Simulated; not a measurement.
Step 3 of the relaxation of Pt on the Mo site in monolayer 1H MoS2, charge 0: positions (Å) and forces (eV/Å). These are PBE, PAW (plane waves to 420 eV) values and carry that method's errors. 3×3×1 Γ-centred k-points, no spin polarisation. The relaxation began from host sites, with small random moves.

```
48
Lattice="12.7386 0.0000 0.0000 -6.3693 11.0320 0.0000 0.0000 0.0000 20.0000" Properties=species:S:1:pos:R:3:forces:R:3 pbc="T T T"
Pt    -0.2486     1.9578    10.0379   -0.7600    0.2668   -0.0932
S      1.4788     0.9656    11.4345    0.1043   -0.0096   -0.0222
S      1.5221     0.9501     8.5080    0.0964    0.0176   -0.1409
Mo    -1.5814     4.6522    10.0024    0.2904   -0.3109   -0.0245
S      0.0370     3.7525    11.5556    0.1140   -0.0505   -0.0441
S      0.0534     3.7479     8.4531    0.0061   -0.1135    0.1430
Mo    -3.1596     7.3523     9.9999   -0.0311    0.0147    0.0090
S     -1.5738     6.4516    11.5794   -0.0763    0.0451   -0.0223
S     -1.5728     6.4462     8.4233   -0.0722    0.0873    0.0143
Mo    -4.7705    10.0278    10.0117   -0.1283   -0.0236    0.0827
S     -3.1726     9.1788    11.5827    0.0160    0.0194   -0.0307
S     -3.1799     9.1923     8.4216   -0.0081    0.0105    0.0159
Mo     3.2548     1.8693     9.9959   -0.1484    0.1144    0.1529
S      4.7813     0.9109    11.5794   -0.0141   -0.0259   -0.0211
S      4.7840     0.9093     8.4223   -0.0233   -0.0244   -0.0094
Mo     1.7020     4.6842     9.9993   -0.0606   -0.1907   -0.0227
S      3.2158     3.6849    11.5697    0.1029   -0.0325   -0.0080
S      3.2269     3.6922     8.4357    0.0340   -0.0333   -0.0020
Mo     0.0136     7.3482    10.0010   -0.0144    0.0189    0.0161
S      1.6011     6.4554    11.5956    0.0350    0.0523    0.0039
S      1.6032     6.4613     8.4074    0.0400    0.0378   -0.0028
Mo    -1.5985    10.1106    10.0011   -0.0300    0.0437    0.0129
S     -0.0010     9.1908    11.5606   -0.0139   -0.0285   -0.0110
S     -0.0009     9.1918     8.4451   -0.0117   -0.0209    0.0050
Mo     6.3755     1.8167    10.0048    0.0265   -0.0706   -0.0151
S      7.9543     0.8922    11.5772   -0.1198    0.0059    0.0190
S      7.9540     0.8920     8.4319   -0.0766    0.0253    0.0045
Mo     4.8034     4.5866    10.0078    0.0210    0.0173   -0.0167
S      6.3940     3.6613    11.5645    0.0223    0.0100    0.0240
S      6.3896     3.6622     8.4442    0.0530    0.0068    0.0006
Mo     3.1746     7.3509    10.0036   -0.0769    0.1067   -0.0096
S      4.7827     6.4244    11.5641    0.0415   -0.0159    0.0166
S      4.7825     6.4205     8.4447    0.0465    0.0005   -0.0061
Mo     1.5988    10.0951    10.0045   -0.0192    0.0457   -0.0239
S      3.1677     9.1656    11.5904    0.0012   -0.0444    0.0100
S      3.1631     9.1610     8.4135   -0.0037   -0.0402    0.0164
Mo     9.5154     1.7918    10.0070    0.3473   -0.1095    0.0181
S     11.0689     0.8159    11.6002    0.1527    0.1011   -0.2515
S     11.0828     0.8282     8.4333    0.1704    0.0770    0.2503
Mo     7.9862     4.5750    10.0035   -0.0354    0.0169   -0.0188
S      9.5836     3.6544    11.5545   -0.0734    0.0717    0.1011
S      9.5896     3.6512     8.4532   -0.1235    0.0663   -0.1010
Mo     6.3823     7.3250    10.0021   -0.0034    0.0281   -0.0024
S      7.9819     6.4161    11.5601    0.0346   -0.0323   -0.0139
S      7.9810     6.4114     8.4447    0.0228    0.0004   -0.0244
Mo     4.7549     9.9804     9.9991   -0.0224   -0.0330   -0.0178
S      6.3662     9.1425    11.5707    0.0812   -0.0073   -0.0066
S      6.3688     9.1544     8.4371    0.0858   -0.0899    0.0464
```

The cell's energy here lies 0.77 eV above the relaxed end, reached after 18 steps.
